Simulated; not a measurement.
Start of a relaxation of (SiC)4/(AlN)2 wurtzite (0001) superlattice on SiC (SiC held in this type, which need not be the stable form):

```xyz
12
Lattice="3.0919 0.0000 0.0000 -1.5460 2.6777 0.0000 0.0000 0.0000 15.2179" Properties=species:S:1:pos:R:3 pbc="T T T"
Si     0.0000     1.7851     0.0000
C      0.0000     1.7851     1.9080
Si     1.5459     0.8926     2.5372
C      1.5459     0.8926     4.4451
Si     0.0000     1.7851     5.0743
C      0.0000     1.7851     6.9823
Si     1.5459     0.8926     7.6115
C      1.5459     0.8926     9.5195
Al     0.0000     1.7851    10.1484
N      0.0000     1.7851    12.0544
Al     1.5459     0.8926    12.6830
N      1.5459     0.8926    14.5890
```

Method: PBE (plane waves to 420 eV, PAW). Scalar-relativistic, without spin–orbit coupling. Its k-point mesh 9×9×2, Fermi–Dirac width 0.01 eV.

Held fixed: cell quantities a, b, angles; free forces relaxed under 0.02 eV/Å.

Task: What does it relax into, and how much energy is released?

Result: The energy falls by 0.474 eV, and the end has space group P3m1, which the start had and the run cannot lower.

```xyz
12
Lattice="3.0919 0.0000 0.0000 -1.5460 2.6777 0.0000 0.0000 0.0000 15.2131" Properties=species:S:1:pos:R:3 pbc="T T T"
Si     0.0000     1.7851     0.0300
C      0.0000     1.7851     1.8732
Si     1.5460     0.8926     2.5628
C      1.5460     0.8926     4.4212
Si     0.0000     1.7851     5.1062
C      0.0000     1.7851     6.9647
Si     1.5460     0.8926     7.6587
C      1.5460     0.8926     9.4854
Al     0.0000     1.7851    10.0943
N      0.0000     1.7851    12.1538
Al     1.5460     0.8926    12.5337
N      1.5460     0.8926    14.6407
```
